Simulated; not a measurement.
System: interstitial Cu in MgS (Fm-3m) (charge state +1). The step: a direct jump of one Cu atom; the atom moves 2.61 Å along (0.50, 0.00, 0.00) of the unit cell; the moving atom starts with neighbours 4 Mg at 2.57; 4 S at 2.30 Å and ends with 4 Mg at 2.57; 4 S at 2.30 Å. A PBE band (plane-wave PAW, the Γ point alone, 64 host sites, 39 SCF runs with any check of the saddle's order, static, no finite-size correction) gives a forward barrier of 1.11 eV. The program found a first-order saddle point. The charge state is imposed; whether it is stable for some Fermi level was not computed. Sites that were not tried may lie lower.

Single points at the band's start and saddle point can refine it. Rough cost of one point, in units of the band's mean SCF on the same machine:

| Level | Cost of one point |
|---|---|
| PBE, a 2×2×2 k-point mesh shifted by half a step | about 9 |
| r2SCAN at 500 eV, the Γ point alone | about 4 |
| HSE06, Γ point alone | about 20 |

Task: Which of these move the barrier by more than 0.1 eV, and how far does each move it?

Result: Not one does. PBE, a 2×2×2 k-point mesh shifted by half a step: +0.03 eV; r2SCAN at 500 eV, the Γ point alone: +0.05 eV; HSE06, Γ point alone: -0.02 eV. Each functional is compared with PBE at the same k-points.

The program is a first-principles code.
